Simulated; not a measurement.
Functionals compared on H on the 1x1 (111) surface of fcc Au (the real clean face reconstructs), one in a 2x2 cell, started at the site 'bridge Au-Au (span 2.9 Å)', in the program (plane waves, PAW). The structure was relaxed with PBE; the other rows are single points on it, each with its references at the same level. Cutoff 420 eV (500 eV for r2SCAN).

Model: 17-atom slab, 7.2 Å thick at the start under the adsorbate (thin: gaps and levels are the slab's own), 6x6x1 mesh, Fermi-Dirac 0.1 eV, dipole correction, 8 atoms held, the rest relaxed; symmetry of the start imposed; no spin, no spin-orbit, no U, no dispersion correction. At the end it is bonded to 3 Au. In PBE it is, or lies within 0.03 eV of, the lowest of the starts that converged. These notes are the PBE run's. Adsorption energies are against ½ H2(g). A negative adsorption energy means that the adsorbate is more stable on the surface than in its reference.

```json
[
 {"functional": "PBE", "adsorption energy (eV)": "0.17", "work function of the top face (eV)": "5.07", "change of the work function (eV)": "-0.05", "rough cost of the single point": "–"},
 {"functional": "RPBE", "adsorption energy (eV)": "0.34", "work function of the top face (eV)": "4.90", "change of the work function (eV)": "-0.04", "rough cost of the single point": "around 2.8 core-minutes (rough)"},
 {"functional": "r2SCAN", "adsorption energy (eV)": "0.15", "work function of the top face (eV)": "5.10", "change of the work function (eV)": "-0.04", "rough cost of the single point": "very roughly 6 core-minutes"}
]
```

The program is a first-principles code.
